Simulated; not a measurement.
Base system: CdTe in the rock salt structure (space group Fm-3m, No. 225; a = 6.0005 Å; relaxed with 0.1 eV smearing). Axes: x, y, z lie along the cube axes.

Structures relaxed with PBEsol (plane waves to 420 eV, PAW, no spin-orbit coupling).

Base:

Simulated powder pattern, Cu Kα1, λ = 1.54056 Å (kinematic, ideal powder, no thermal factors, no anomalous dispersion; the 10 strongest lines at most, above 2 %, up to 2θ = 90°):

```
2θ (°)  I/Imax (%)    hkl
------  ----------  -----
29.75          100  (200)
42.58           74  (220)
52.81           26  (222)
61.79           12  (400)
70.07           33  (420)
77.94           24  (422)
```

After one change:

Simulated powder pattern, Cu Kα1, λ = 1.54056 Å (kinematic, ideal powder, no thermal factors, no anomalous dispersion; the 10 strongest lines at most, above 2 %, up to 2θ = 90°):

```
2θ (°)  I/Imax (%)
------  ----------
29.70           51
29.83          100
42.60           75
42.70           37
52.87           39
70.01           16
70.21           16
70.28           16
77.91           12
78.11           24
```

Q: Name the change that was made.
A) biaxial strain +4.83 %, plane normal [111], relaxed out of plane
B) biaxial strain −0.26 %, plane normal [001], relaxed out of plane
C) biaxial strain −0.86 %, plane normal [111], relaxed out of plane
D) uniaxial strain ε_zz = −4.66 %

A: B, biaxial strain −0.26 %, plane normal [001], relaxed out of plane. Its volume per atom is 26.91 Å³ against 27.01 Å³, and its space group is I4/mmm (No. 139).

Whether these cells are dynamically stable was not tested. All final runs are without spin polarisation. This is not the structure that CdTe has at room temperature and ambient pressure.

The program is a first-principles code.
